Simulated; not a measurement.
Consider ZnS in the wurtzite structure (space group P6_3mc, No. 186).

```
CELL_PARAMETERS angstrom
      3.78216     0.00000     0.00000
     -1.89108     3.27544     0.00000
      0.00000     0.00000     6.20766
ATOMIC_POSITIONS crystal
  Zn 0.66667 0.33333 0.99968
  Zn 0.33333 0.66667 0.49968
  S  0.66667 0.33333 0.62552
  S  0.33333 0.66667 0.12552
```

Computed with PBEsol, no SOC.

Base values:

The c/a ratio is 1.641 and the lattice parameter a is 3.782 Å.

The change: full substitution Zn → Si, then cell and atoms are relaxed.

Task: How does this affect the c/a ratio?

Result: The c/a ratio shrinks by 0.4656, from 1.641 to 1.176.

Task: What happens to the lattice parameter a?

Result: The lattice parameter a rises by 0.613 Å (3.782 Å → 4.395 Å).

Whether these cells are dynamically stable was not tested. As relaxed here, SiS is a hypothetical phase, not in the database extracts checked. The final runs are not spin-polarised. SiS changed shape or symmetry markedly on relaxing and may have left the parent's structure type.
